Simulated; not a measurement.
# VO₂ (space group I4/mmm, No. 139; ferromagnetic; a cell from a computed database, its experimental status unchecked)

```
CELL_PARAMETERS angstrom
     -4.16966     4.16966     1.88292
      4.16966    -4.16966     1.88292
      4.16966     4.16966    -1.88292
ATOMIC_POSITIONS crystal
  V  0.70351 0.00000 0.70351
  V  0.29649 0.00000 0.29649
  V  0.00000 0.29649 0.29649
  V  0.00000 0.70351 0.70351
  O  0.84635 0.50000 0.34635
  O  0.15365 0.50000 0.65365
  O  0.50000 0.15365 0.65365
  O  0.50000 0.84635 0.34635
  O  0.15748 0.84252 0.00000
  O  0.84252 0.15748 0.00000
  O  0.84252 0.84252 0.68503
  O  0.15748 0.15748 0.31497
```

The values are results of PBEsol, PAW, 420 eV (no SOC), not measurements. k-mesh 11×11×11 (Γ-centred); smearing 0.05 eV (Fermi–Dirac).

```yaml
volume_per_atom: 10.91 Å³
density: 4.21 g/cm³
band_gap: zero
magnetic_state: ferromagnetic
total_energy: -1336.382 eV/atom (σ→0; compares only within this code and set-up)
```

The magnetic state is the one reached from the starting moments; the real material's order can differ, and small cells can't hold many antiferromagnetic ones. No phonon test of stability was made. No Hubbard U is applied, and correlation can decide whether such a compound is a metal.
